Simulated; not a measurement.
Starting geometry of a relaxation of a model of amorphous Si$_{24}$O$_{30}$C$_{8}$N$_{6}$H$_{6}$, as a machine-learned potential (CHGNet) left it. It is a model cell: composition and starting density were chosen by hand, and all elements were melted together.

```
C4H3N3O15Si12
1.0
   10.03839     0.00000     0.00000
    0.00000    10.03839     0.00000
    0.00000     0.00000    10.03839
Si O C N H
24 30 8 6 6
Direct
  0.31113   0.90861   0.48467
  0.83352   0.11987   0.15765
  0.47718   0.35245   0.78904
  0.61039   0.25005   0.33005
  0.72420   0.80663   0.06802
  0.85237   0.03363   0.92349
  0.18475   0.49387   0.97246
  0.47741   0.06900   0.67950
  0.23659   0.51550   0.21406
  0.45341   0.34006   0.52287
  0.14699   0.40959   0.50153
  0.46158   0.31426   0.08025
  0.91092   0.42585   0.86525
  0.18475   0.15215   0.44021
  0.35975   0.73708   0.87622
  0.97744   0.62546   0.65176
  0.08228   0.95063   0.26971
  0.90017   0.33789   0.13649
  0.09121   0.85070   0.84315
  0.27446   0.14196   0.15447
  0.45122   0.68165   0.59710
  0.88502   0.37200   0.42297
  0.00478   0.70599   0.11420
  0.84036   0.09702   0.63291
  0.94708   0.03751   0.25188
  0.88575   0.55612   0.77095
  0.73622   0.30778   0.42396
  0.42277   0.14964   0.09069
  0.53947   0.33499   0.93845
  0.84074   0.69913   0.11292
  0.46691   0.60711   0.30980
  0.09903   0.51736   0.61245
  0.76770   0.88931   0.93202
  0.04829   0.75791   0.71634
  0.28045   0.31052   0.53355
  0.90698   0.42943   0.27186
  0.46097   0.73615   0.75134
  0.69199   0.12817   0.24381
  0.84602   0.43397   0.01566
  0.03925   0.78520   0.97958
  0.31352   0.75455   0.53697
  0.05347   0.79399   0.24438
  0.19338   0.26661   0.08365
  0.18405   0.48775   0.36472
  0.25409   0.86127   0.85280
  0.56334   0.48221   0.72233
  0.98015   0.18471   0.59225
  0.57730   0.76493   0.52139
  0.59171   0.71230   0.02827
  0.26692   0.60108   0.88226
  0.33234   0.03226   0.59467
  0.56168   0.34847   0.20465
  0.07445   0.41554   0.88102
  0.28052   0.18532   0.31112
  0.38567   0.63320   0.22114
  0.57639   0.87157   0.44574
  0.46076   0.91881   0.37242
  0.02993   0.25953   0.47550
  0.46001   0.73747   0.03069
  0.48506   0.50305   0.60728
  0.28652   0.38270   0.08500
  0.81595   0.17167   0.79661
  0.01507   0.00234   0.85189
  0.82975   0.29650   0.79461
  0.10887   0.57188   0.11016
  0.49941   0.23638   0.66496
  0.38722   0.74498   0.14130
  0.16205   0.97659   0.42012
  0.05871   0.07727   0.79844
  0.43964   0.85644   0.28482
  0.33414   0.38011   0.80072
  0.18870   0.01006   0.15290
  0.67521   0.91788   0.43365
  0.47948   0.02061   0.33562
```

These are PBE, scalar-relativistic without spin-orbit coupling (plane waves to 420 eV, PAW) values and carry that method's errors. Sampling: the zone centre alone; Fermi-Dirac width 0.02 eV; no spin polarisation. The cell may change its shape at fixed volume.

Cut-offs for bonds: Si-Si 2.60 Å, Si-O 2.04 Å, Si-C 2.19 Å, Si-N 2.04 Å, Si-H 1.70 Å, O-O 1.58 Å, O-C 1.70 Å, O-N 1.64 Å, O-H 1.16 Å, C-C 1.78 Å, C-N 1.62 Å, C-H 1.32 Å, N-N 1.70 Å, N-H 1.26 Å, H-H 0.90 Å. Two cations that share two anions don't count as bonded, nor two that share one unless they lie closer than Si-Si 2.38 Å, Si-C 2.00 Å, C-C 1.63 Å.

Q: What does the relaxation do?

A: The energy falls by 114 meV/atom in 64 steps, and the largest force component goes from 2.81 to 0.027 eV/Å. The calculation finished and met its thresholds. Stress components of up to 0.5 GPa stay. Mean coordination at one set of cut-offs (metal atoms count anions alone where O, N, F or Cl are present): Si 3.54 to 3.75, O 1.97 to 2.00, C 3.38 to 3.50, N 2.67 to 2.67, H 1.17 to 1.00. A later run seeded with moments kept them and lay lower, so this end isn't the lowest state found.

Q: Which 12 atoms move most, and how (Å, apart from the cell's own change and a common shift)?

A: 
```json
[
 {"atom": "Si8", "dx": "1.67", "dy": "0.78", "dz": "-1.25"},
 {"atom": "O48", "dx": "0.00", "dy": "0.83", "dz": "0.69"},
 {"atom": "O40", "dx": "-0.46", "dy": "-0.86", "dz": "-0.43"},
 {"atom": "Si2", "dx": "-0.53", "dy": "-0.91", "dz": "-0.04"},
 {"atom": "O51", "dx": "-0.80", "dy": "0.48", "dz": "-0.36"},
 {"atom": "C56", "dx": "-0.01", "dy": "0.82", "dz": "0.52"},
 {"atom": "N64", "dx": "0.38", "dy": "-0.45", "dz": "0.65"},
 {"atom": "Si23", "dx": "-0.38", "dy": "-0.68", "dz": "-0.34"},
 {"atom": "H69", "dx": "-0.20", "dy": "-0.46", "dz": "0.68"},
 {"atom": "Si17", "dx": "-0.54", "dy": "-0.61", "dz": "0.10"},
 {"atom": "O35", "dx": "0.58", "dy": "0.42", "dz": "-0.32"},
 {"atom": "Si21", "dx": "0.15", "dy": "0.62", "dz": "0.37"}
]
```
